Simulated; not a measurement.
Unnamed-code run on LiAsF6 (P1, 8 atoms in the cell): self-consistent single point.

Computed with PBEsol, PAW files made with PBE (plane waves; the unnamed code).

The change in words: atoms moved at random. Reference geometry:
```xyz
8
Lattice="2.4744 1.4286 4.3794 -2.4744 1.4286 4.3794 0.0000 -2.8572 4.3794" Properties=species:S:1:pos:R:3 pbc="T T T"
Li     0.0000     0.0000     6.5691
As     0.0000     0.0000     0.0000
F      0.5892     1.5423     7.7397
F     -0.5892    -1.5423     5.3984
F     -1.6303    -0.2609     7.7397
F      1.6303     0.2609     5.3984
F      1.0411    -1.2814     7.7397
F     -1.0411     1.2814     5.3984
```

Reference input (self-consistent single point, DFT, PBEsol, plane waves, PAW files made with PBE): kpoints.mp_grid.grid = 4 4 4; hamiltonian.xc = pbesol; hamiltonian.pseudopotentials = {kind: paw} (the program's default PAW files); scf.occupations.method = fixed. This run's input differs from it in these lines:

Unnamed-code input:
```diff
@@ -7,10 +7,10 @@
   atoms:
-    - { symbol: Li, position_ang: [0.00000000, -0.00000050, 6.56906700] }
-    - { symbol: As, position_ang: [0.00000000, 0.00000000, 0.00000000] }
-    - { symbol: F, position_ang: [0.58921560, 1.54234602, 7.73970540] }
-    - { symbol: F, position_ang: [-0.58921560, -1.54234702, 5.39842860] }
-    - { symbol: F, position_ang: [-1.63031913, -0.26089821, 7.73970540] }
-    - { symbol: F, position_ang: [1.63031913, 0.26089721, 5.39842860] }
-    - { symbol: F, position_ang: [1.04110353, -1.28144957, 7.73970540] }
-    - { symbol: F, position_ang: [-1.04110353, 1.28144857, 5.39842860] }
+    - { symbol: Li, position_ang: [-0.07211688, 0.02365292, 6.59866722] }
+    - { symbol: As, position_ang: [-0.05085669, -0.05488273, -0.00536912] }
+    - { symbol: F, position_ang: [0.61996270, 1.61386771, 7.82104358] }
+    - { symbol: F, position_ang: [-0.58395004, -1.51547781, 5.38628021] }
+    - { symbol: F, position_ang: [-1.61838749, -0.27175561, 7.69126072] }
+    - { symbol: F, position_ang: [1.62129246, 0.18832120, 5.37986442] }
+    - { symbol: F, position_ang: [1.05454704, -1.27371368, 7.74549931] }
+    - { symbol: F, position_ang: [-0.97048862, 1.28998306, 5.36621828] }
 kpoints:
```

Output, abridged:

```
SCF iter   1: F=—  HF=-9822.203654 eV  |F-HF|=—  |Δ(HF+E_count)|=         —  Δρ=9.23e-2  dr2=3.56e0  ethr=3.10e-3  ⟨swp⟩=4.1  Hψ=5727  notcnv=0  defer=188
all-band conjugate gradients solve this SCF's bands
preconditioner: auto → Resta (q_TF=auto, 2.537 Å⁻¹)
SCF iter   2: F=—  HF=-9821.132421 eV  |F-HF|=—  |Δ(HF+E_count)|=    1.07e0  Δρ=4.51e-2  dr2=8.63e-1  ethr=3.10e-3  ⟨swp⟩=2.4  Hψ=2871  notcnv=0  defer=206
   [... lines left out ...]
SCF iter   7: F=—  HF=-9820.790679 eV  |F-HF|=—  |Δ(HF+E_count)|=   1.36e-4  Δρ=2.59e-4  dr2=4.66e-5  ethr=3.17e-7  ⟨swp⟩=2.1  Hψ=2072  notcnv=0  defer=216
SCF iter   8: F=—  HF=-9820.790694 eV  |F-HF|=—  |Δ(HF+E_count)|=   1.55e-5  Δρ=8.34e-5  dr2=4.55e-6  ethr=7.77e-8  ⟨swp⟩=2.0  Hψ=2354  notcnv=0  defer=136
SCF iter   9: F=—  HF=-9820.790696 eV  |F-HF|=—  |Δ(HF+E_count)|=   1.84e-6  Δρ=3.09e-5  dr2=5.84e-7  ethr=7.58e-9  ⟨swp⟩=2.0  Hψ=2071  notcnv=0  defer=145
SCF iter  10: F=-9820.790697 eV  HF=-9820.790697 eV  |F-HF|=1.02e-7  |Δ(HF+E_count)|=   4.78e-7  Δρ=1.16e-5  dr2=8.04e-8  ethr=1.67e-10  ⟨swp⟩=11.6  Hψ=7632  notcnv=0
SCF 1 converged in 10 iterations: F = -9820.790697 eV  dr2 = 8.04e-8
Free energy (F): -9820.790697 eV
Internal energy: -9820.790697 eV  (E = F + TS)
E sigma→0 (E₀):  -9820.790697 eV
Fermi energy:    0.461913 eV
--- Forces (eV/Å), atoms counted from 1 ---
  atom   1  Li    -0.02517517    -0.04282818    -0.10925638
  atom   2  As     1.54680577     3.14941962     1.91769644
  atom   3  F      0.54791836    -1.96416413    -1.57558101
  atom   4  F      0.26009584    -1.17603132    -0.51250840
  atom   5  F     -0.75563198    -0.60556321     0.81493521
  atom   6  F      0.18178570     0.60863330    -0.06506371
  atom   7  F     -0.37925821    -0.10593854    -0.17996985
  atom   8  F     -1.37654308     0.13646891    -0.29016713
--- Stress (GPa, compression-positive) ---
       -2.621603      -2.365308      -0.506478
       -2.365305      -0.097764       3.807127
       -0.506477       3.807128       0.740368
  P = ⅓ Tr σ = -0.6597 GPa (-6.597 kbar)
  The stress holds the Pulay correction. Without it, at fixed plane waves, as pw.x and ABINIT print it: P = -1.1939 GPa
```

The run converged in 10 iterations. Against the reference run the free energy goes up by 45.0 meV/atom, the pressure goes from -1.69 to -0.66 GPa, the largest force goes from 0.459 to 3.999 eV/Å and the gap on the mesh goes from 5.257 to 4.878 eV.

The starting cell comes from a database of computed structures (which also holds hypothetical and non-ambient phases and stackings), without a prior relaxation at this level. Its lattice was rescaled by a random factor within 2.5 % of one. For this run, on top of that: atoms moved at random. Forces in this geometry exceed 1 eV/Å. The unnamed code's pressure includes its estimate of the finite-basis (Pulay) stress. Without the estimate this run gives -1.19 GPa.
